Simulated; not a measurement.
Step 1 of the relaxation of Co vacancy in fluorite-type CoSi2, charge 0: positions (Å) and forces (eV/Å). The numbers are results of PBE, PAW (plane waves to 420 eV), not measurements. 4×4×4 shifted k-points, no spin polarisation. The relaxation began from host sites. No random moves were made, so the site's symmetry is held.

```
95
Lattice="10.7200 0.0000 0.0000 0.0000 10.7200 0.0000 0.0000 0.0000 10.7200" Properties=species:S:1:pos:R:3:forces:R:3 pbc="T T T"
Co     0.0000     2.6800     2.6800    0.0000   -0.3880   -0.3880
Co     2.6800     0.0000     2.6800   -0.3880    0.0000   -0.3880
Co     2.6800     2.6800     0.0000   -0.3880   -0.3880    0.0000
Si     1.3400     1.3400     1.3400   -0.0691   -0.0691   -0.0691
Si     1.3400     1.3400     4.0200    0.0749    0.0749    0.1935
Si     1.3400     4.0200     1.3400    0.0749    0.1935    0.0749
Si     1.3400     4.0200     4.0200   -0.0307   -0.0150   -0.0150
Si     4.0200     1.3400     1.3400    0.1935    0.0749    0.0749
Si     4.0200     1.3400     4.0200   -0.0150   -0.0307   -0.0150
Si     4.0200     4.0200     1.3400   -0.0150   -0.0150   -0.0307
Si     4.0200     4.0200     4.0200   -0.0052   -0.0052   -0.0052
Co     0.0000     0.0000     5.3600    0.0000    0.0000    0.0000
Co     0.0000     2.6800     8.0400    0.0000   -0.3880    0.3880
Co     2.6800     0.0000     8.0400   -0.3880    0.0000    0.3880
Co     2.6800     2.6800     5.3600    0.0128    0.0128    0.0000
Si     1.3400     1.3400     6.7000    0.0749    0.0749   -0.1935
Si     1.3400     1.3400     9.3800   -0.0691   -0.0691    0.0691
Si     1.3400     4.0200     6.7000   -0.0307   -0.0150    0.0150
Si     1.3400     4.0200     9.3800    0.0749    0.1935   -0.0749
Si     4.0200     1.3400     6.7000   -0.0150   -0.0307    0.0150
Si     4.0200     1.3400     9.3800    0.1935    0.0749   -0.0749
Si     4.0200     4.0200     6.7000   -0.0052   -0.0052    0.0052
Si     4.0200     4.0200     9.3800   -0.0150   -0.0150    0.0307
Co     0.0000     5.3600     0.0000    0.0000    0.0000    0.0000
Co     0.0000     8.0400     2.6800    0.0000    0.3880   -0.3880
Co     2.6800     5.3600     2.6800    0.0128    0.0000    0.0128
Co     2.6800     8.0400     0.0000   -0.3880    0.3880    0.0000
Si     1.3400     6.7000     1.3400    0.0749   -0.1935    0.0749
Si     1.3400     6.7000     4.0200   -0.0307    0.0150   -0.0150
Si     1.3400     9.3800     1.3400   -0.0691    0.0691   -0.0691
Si     1.3400     9.3800     4.0200    0.0749   -0.0749    0.1935
Si     4.0200     6.7000     1.3400   -0.0150    0.0150   -0.0307
Si     4.0200     6.7000     4.0200   -0.0052    0.0052   -0.0052
Si     4.0200     9.3800     1.3400    0.1935   -0.0749    0.0749
Si     4.0200     9.3800     4.0200   -0.0150    0.0307   -0.0150
Co     0.0000     5.3600     5.3600    0.0000    0.0000    0.0000
Co     0.0000     8.0400     8.0400    0.0000    0.3880    0.3880
Co     2.6800     5.3600     8.0400    0.0128    0.0000   -0.0128
Co     2.6800     8.0400     5.3600    0.0128   -0.0128    0.0000
Si     1.3400     6.7000     6.7000   -0.0307    0.0150    0.0150
Si     1.3400     6.7000     9.3800    0.0749   -0.1935   -0.0749
Si     1.3400     9.3800     6.7000    0.0749   -0.0749   -0.1935
Si     1.3400     9.3800     9.3800   -0.0691    0.0691    0.0691
Si     4.0200     6.7000     6.7000   -0.0052    0.0052    0.0052
Si     4.0200     6.7000     9.3800   -0.0150    0.0150    0.0307
Si     4.0200     9.3800     6.7000   -0.0150    0.0307    0.0150
Si     4.0200     9.3800     9.3800    0.1935   -0.0749   -0.0749
Co     5.3600     0.0000     0.0000    0.0000    0.0000    0.0000
Co     5.3600     2.6800     2.6800    0.0000    0.0128    0.0128
Co     8.0400     0.0000     2.6800    0.3880    0.0000   -0.3880
Co     8.0400     2.6800     0.0000    0.3880   -0.3880    0.0000
Si     6.7000     1.3400     1.3400   -0.1935    0.0749    0.0749
Si     6.7000     1.3400     4.0200    0.0150   -0.0307   -0.0150
Si     6.7000     4.0200     1.3400    0.0150   -0.0150   -0.0307
Si     6.7000     4.0200     4.0200    0.0052   -0.0052   -0.0052
Si     9.3800     1.3400     1.3400    0.0691   -0.0691   -0.0691
Si     9.3800     1.3400     4.0200   -0.0749    0.0749    0.1935
Si     9.3800     4.0200     1.3400   -0.0749    0.1935    0.0749
Si     9.3800     4.0200     4.0200    0.0307   -0.0150   -0.0150
Co     5.3600     0.0000     5.3600    0.0000    0.0000    0.0000
Co     5.3600     2.6800     8.0400    0.0000    0.0128   -0.0128
Co     8.0400     0.0000     8.0400    0.3880    0.0000    0.3880
Co     8.0400     2.6800     5.3600   -0.0128    0.0128    0.0000
Si     6.7000     1.3400     6.7000    0.0150   -0.0307    0.0150
Si     6.7000     1.3400     9.3800   -0.1935    0.0749   -0.0749
Si     6.7000     4.0200     6.7000    0.0052   -0.0052    0.0052
Si     6.7000     4.0200     9.3800    0.0150   -0.0150    0.0307
Si     9.3800     1.3400     6.7000   -0.0749    0.0749   -0.1935
Si     9.3800     1.3400     9.3800    0.0691   -0.0691    0.0691
Si     9.3800     4.0200     6.7000    0.0307   -0.0150    0.0150
Si     9.3800     4.0200     9.3800   -0.0749    0.1935   -0.0749
Co     5.3600     5.3600     0.0000    0.0000    0.0000    0.0000
Co     5.3600     8.0400     2.6800    0.0000   -0.0128    0.0128
Co     8.0400     5.3600     2.6800   -0.0128    0.0000    0.0128
Co     8.0400     8.0400     0.0000    0.3880    0.3880    0.0000
Si     6.7000     6.7000     1.3400    0.0150    0.0150   -0.0307
Si     6.7000     6.7000     4.0200    0.0052    0.0052   -0.0052
Si     6.7000     9.3800     1.3400   -0.1935   -0.0749    0.0749
Si     6.7000     9.3800     4.0200    0.0150    0.0307   -0.0150
Si     9.3800     6.7000     1.3400   -0.0749   -0.1935    0.0749
Si     9.3800     6.7000     4.0200    0.0307    0.0150   -0.0150
Si     9.3800     9.3800     1.3400    0.0691    0.0691   -0.0691
Si     9.3800     9.3800     4.0200   -0.0749   -0.0749    0.1935
Co     5.3600     5.3600     5.3600    0.0000    0.0000    0.0000
Co     5.3600     8.0400     8.0400    0.0000   -0.0128   -0.0128
Co     8.0400     5.3600     8.0400   -0.0128    0.0000   -0.0128
Co     8.0400     8.0400     5.3600   -0.0128   -0.0128    0.0000
Si     6.7000     6.7000     6.7000    0.0052    0.0052    0.0052
Si     6.7000     6.7000     9.3800    0.0150    0.0150    0.0307
Si     6.7000     9.3800     6.7000    0.0150    0.0307    0.0150
Si     6.7000     9.3800     9.3800   -0.1935   -0.0749   -0.0749
Si     9.3800     6.7000     6.7000    0.0307    0.0150    0.0150
Si     9.3800     6.7000     9.3800   -0.0749   -0.1935   -0.0749
Si     9.3800     9.3800     6.7000   -0.0749   -0.0749   -0.1935
Si     9.3800     9.3800     9.3800    0.0691    0.0691    0.0691
```

The cell's energy here lies 0.22 eV above the relaxed end, reached after 4 steps.
